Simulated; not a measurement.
Base system: BeS in the zinc blende structure (space group F-43m, No. 216; a = 4.8761 Å). Axes: x, y, z lie along the cube axes.

Calculations: PBE, no spin-orbit coupling.

Strains are applied to the cell and any free atomic positions relax; under biaxial strain the out-of-plane vector relaxes too.

One change was made to it. Results:

The energy increases by 0.4 meV/atom; the valence-band top at Γ (three highest levels, from the VBM) becomes 0.00, 0.00, -0.04 eV (base: 0.00, 0.00, 0.00 eV); the volume per atom drops by 0.10 Å³, from 14.49 Å³ to 14.39 Å³.

Question: Which of these changes matches the shifts?
A. biaxial strain +2.08 %, plane normal [111], relaxed out of plane
B. biaxial strain −2.50 %, plane normal [111], relaxed out of plane
C. biaxial strain +2.50 %, plane normal [111], relaxed out of plane
D. biaxial strain −0.42 %, plane normal [111], relaxed out of plane
E. biaxial strain −1.25 %, plane normal [111], relaxed out of plane

Answer: D, biaxial strain −0.42 %, plane normal [111], relaxed out of plane. For comparison, the energy relative to the base in the other runs: biaxial strain +2.08 %, plane normal [111], relaxed out of plane gives +8.5 meV/atom; biaxial strain −1.25 %, plane normal [111], relaxed out of plane gives +3.3 meV/atom; biaxial strain −2.50 %, plane normal [111], relaxed out of plane gives +14 meV/atom; biaxial strain +2.50 %, plane normal [111], relaxed out of plane gives +12 meV/atom.

The levels and masses belong to the bands next to the band gap. No phonon test of stability was made.
